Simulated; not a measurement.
Consider an 8-atom supercell of HfN in the rock salt structure (space group Fm-3m, No. 225; a = 4.5016 Å) at its relaxed geometry.

Method: DFT with PBEsol, PAW potentials and a 420 eV plane-wave cutoff, scalar-relativistic without spin-orbit coupling.

Before the change:

The pressure is 0.0 GPa.

One thing is altered: one H atom is added in an open site, starting 1.95 Å from the nearest host atom, atoms relaxed at fixed cell, starting from a slightly rattled geometry.

Predict the new final site of the added atom.

The final site of the added atom comes out as 4 Hf at 1.93 Å (tetrahedral).

What does the calculation give for the pressure after the change?

The pressure goes from zero to 8.8 GPa.

In so small a cell the defect repeats every few ångströms: this is an ordered compound, not a dilute defect. All final runs are without spin polarisation. An odd electron count without spin: Hf4HN4 and HfN. The defect cell is not spin-polarised.
